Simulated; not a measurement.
A self-consistent single point of the (001) slab of SrO (cut from a parent of space group no. 225; 8 atoms in the cell) with the unnamed code.

Method: PBEsol, default PAW files made with PBE (plane waves; the unnamed code).

The change in words: vacuum of 8 angstrom (first run: 14 Å). Reference geometry:
```xyz
8
Lattice="3.6304 0.0000 0.0000 -3.6304 3.6304 0.0000 0.0000 0.0000 21.7013" Properties=species:S:1:pos:R:3 pbc="T T T"
O     -1.8152     1.8152     9.5671
O      0.0000     0.0000     7.0000
O     -1.8152     1.8152    14.7013
O      0.0000     0.0000    12.1343
Sr     0.0000     0.0000     9.5671
Sr    -1.8152     1.8152     7.0000
Sr     0.0000     0.0000    14.7013
Sr    -1.8152     1.8152    12.1343
```

Reference input (self-consistent single point, DFT, PBEsol, plane waves, default PAW files made with PBE): basis.ecutwfc = 420 eV; kpoints.mp_grid.grid = 9 9 1; hamiltonian.xc = pbesol; hamiltonian.pseudopotentials = {kind: paw} (the program's default PAW files); scf.occupations.method = fermi_dirac; scf.occupations.width = 0.05 eV. This run's input differs from it in these lines:

Unnamed-code input:
```diff
@@ -5,12 +5,12 @@
     - [-3.630428, 3.630428, 0.000000]
-    - [0.000000, 0.000000, 21.701311]
+    - [0.000000, 0.000000, 15.701318]
   atoms:
-    - { symbol: O, position: [0.000000, 0.500000, 0.440854] }
-    - { symbol: O, position: [0.000000, 0.000000, 0.322561] }
-    - { symbol: O, position: [0.000000, 0.500000, 0.677439] }
-    - { symbol: O, position: [0.000000, 0.000000, 0.559150] }
-    - { symbol: Sr, position: [0.000000, 0.000000, 0.440854] }
-    - { symbol: Sr, position: [0.000000, 0.500000, 0.322561] }
-    - { symbol: Sr, position: [0.000000, 0.000000, 0.677439] }
-    - { symbol: Sr, position: [0.000000, 0.500000, 0.559150] }
+    - { symbol: O, position: [1.000000, 0.500000, 0.418252] }
+    - { symbol: O, position: [0.000000, 0.000000, 0.254756] }
+    - { symbol: O, position: [1.000000, 0.500000, 0.745244] }
+    - { symbol: O, position: [0.000000, 0.000000, 0.581753] }
+    - { symbol: Sr, position: [0.000000, 0.000000, 0.418252] }
+    - { symbol: Sr, position: [1.000000, 0.500000, 0.254756] }
+    - { symbol: Sr, position: [0.000000, 0.000000, 0.745244] }
+    - { symbol: Sr, position: [1.000000, 0.500000, 0.581753] }
 basis:
```

Output (repeated stretches shortened):

```
SCF iter   1: F=—  HF=-16223.505946 eV  |F-HF|=—  |Δ(HF+E_count)|=         —  Δρ=1.13e-2  dr2=2.51e-1  ethr=1.77e-3  ⟨swp⟩=12.3  Hψ=3597  notcnv=0  defer=3
all-band conjugate gradients solve this SCF's bands
preconditioner: auto → Resta (q_TF=auto, 2.244 Å⁻¹)
SCF iter   2: F=—  HF=-16223.467986 eV  |F-HF|=—  |Δ(HF+E_count)|=   3.80e-2  Δρ=5.94e-3  dr2=5.58e-2  ethr=3.92e-4  ⟨swp⟩=2.8  Hψ=1037  notcnv=0  defer=33
   [... lines left out ...]
SCF iter   4: F=—  HF=-16223.456301 eV  |F-HF|=—  |Δ(HF+E_count)|=   2.68e-4  Δρ=5.00e-4  dr2=4.63e-4  ethr=1.72e-6  ⟨swp⟩=2.5  Hψ=1046  notcnv=0  defer=34
SCF iter   5: F=—  HF=-16223.456223 eV  |F-HF|=—  |Δ(HF+E_count)|=   7.81e-5  Δρ=1.02e-4  dr2=1.30e-5  ethr=7.23e-7  ⟨swp⟩=2.0  Hψ=745  notcnv=0  defer=34
SCF iter   6: F=—  HF=-16223.456012 eV  |F-HF|=—  |Δ(HF+E_count)|=   2.10e-4  Δρ=3.59e-5  dr2=2.12e-6  ethr=2.03e-8  ⟨swp⟩=2.5  Hψ=1020  notcnv=0  defer=34
SCF iter   7: F=-16223.456012 eV  HF=-16223.456012 eV  |F-HF|=1.89e-8  |Δ(HF+E_count)|=   7.22e-8  Δρ=8.79e-6  dr2=8.32e-8  ethr=1.56e-10  ⟨swp⟩=12.3  Hψ=3528  notcnv=0
SCF 1 converged in 7 iterations: F = -16223.456012 eV  dr2 = 8.32e-8
Free energy (F): -16223.456012 eV
Internal energy: -16223.456012 eV  (E = F + TS)
E sigma→0 (E₀):  -16223.456012 eV
Fermi energy:    5.225123 eV
--- Forces (eV/Å), atoms counted from 1 ---
  atom   1  O      0.00000000     0.00000000    -0.20511700
  atom   2  O      0.00000000     0.00000000     0.43765719
  atom   3  O      0.00000000     0.00000000    -0.43765719
  atom   4  O      0.00000000     0.00000000     0.20511700
  atom   5  Sr     0.00000000     0.00000000    -0.12327691
  atom   6  Sr     0.00000000     0.00000000    -0.07616216
  atom   7  Sr     0.00000000     0.00000000     0.07616216
  atom   8  Sr     0.00000000     0.00000000     0.12327691
--- Stress (GPa, compression-positive) ---
       -2.806611       0.000000       0.000000
        0.000000      -2.806611       0.000000
        0.000000       0.000000      -1.496087
  P = ⅓ Tr σ = -2.3698 GPa (-23.698 kbar)
  The stress holds the Pulay correction. Without it, at fixed plane waves, as pw.x and ABINIT print it: P = -2.6290 GPa
```

The run converged in 7 iterations. Against the reference run the free energy is nearly the same (within 1 meV/atom), the largest force hardly changes (0.440 to 0.438 eV/Å) and the gap on the mesh goes from 2.664 to 2.427 eV.

The starting cell has typed, rounded lattice constants, without a prior relaxation at this level. The slab is cut from that crystal, and its faces are unrelaxed. Its lattice was rescaled by up to half a per cent. Spin polarisation is off, though cut faces can carry moments; a gap of a slab can lie between surface states.
